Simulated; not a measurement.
Functionals compared on F on monolayer 1H MoS2, one in a 3x3 cell, started at the site 'bridge S-S (span 3.2 Å)', in the program (plane waves, PAW). The structure was relaxed with PBE; the other rows are single points on it, each with its references at the same level. Cutoff 420 eV (500 eV for r2SCAN). The points keep PBE's geometry, so the relaxation of a polaron and the settling of charge on one site are left out.

Set-up: 28 atoms; mesh 2x2x1; 0.01 eV smearing; dipole correction on; 1 atoms held, the rest relaxed; no symmetry held; spin-polarised, ending with about 1.0 μB a cell; orders that need a larger cell were not tried, no spin-orbit, no U, no dispersion correction. At the end it is bonded to S. In PBE it is, or lies within 0.03 eV of, the lowest of the starts that converged. These notes are the PBE run's. r2SCAN: The program's check for a lower electronic state was not made. Adsorption energies are against ½ F2(g). A negative adsorption energy means that the adsorbate is more stable on the surface than in its reference.

| functional | adsorption energy (eV) | magnetic moment of the cell (μB) | rough cost of the single point |
|---|---|---|---|
| PBE | -0.47 | 1.00 | – |
| RPBE | [?] | 1.00 | around 2.8 core-minutes (rough) |
| r2SCAN | -0.45 | 1.00 | around 5 core-minutes (rough) |

Task: Fill in the missing entries.

Result: 
- RPBE, adsorption energy (eV): -0.34

The program is a quantum-chemistry and plane-wave code.
